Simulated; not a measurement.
Functionals compared on O on the 1x1 (101) surface of tetragonal ZrO2 (a metastable polymorph) (cut with top plane O), one in a 2x1 cell, started at the site 'top Zr', in the program (plane waves, PAW). The structure was relaxed with PBE; the other rows are single points on it, each with its references at the same level. Cutoff 420 eV (500 eV for r2SCAN). The points keep PBE's geometry, so the relaxation of a polaron and the settling of charge on one site are left out. HSE06 used the coarser mesh 2x3x1.

Host crystal: tetragonal ZrO2, with a band gap (PBE, scalar-relativistic without spin-orbit coupling).

Slab: 37 atoms, 7.6 Å thick at the start under the adsorbate (thin: gaps and levels are the slab's own); k 3x3x1, smearing 0.01 eV, dipole-corrected; 16 atoms held, the rest relaxed; symmetry of the start imposed; spin-polarised, ending with about 2.0 μB a cell; orders that need a larger cell were not tried, no spin-orbit, no U, no dispersion correction. It is one chosen start, not shown to be the lowest state of the adsorbate. These notes are the PBE run's. RPBE: The program's check for a lower electronic state was not made. r2SCAN: The program's check for a lower electronic state was not made. HSE06: The program's check for a lower electronic state was not made. Adsorption energies are against ½ O2(g). A negative adsorption energy means that the adsorbate is more stable on the surface than in its reference.

```csv
functional,adsorption energy (eV),magnetic moment of the cell (μB)
PBE,2.00,2.00
RPBE,[?],2.00
r2SCAN,1.86,2.00
HSE06,2.13,2.00
```

### Question
What belongs in the gaps?

### Answer

- RPBE, adsorption energy (eV): 2.06

The program is a quantum-chemistry and plane-wave code.
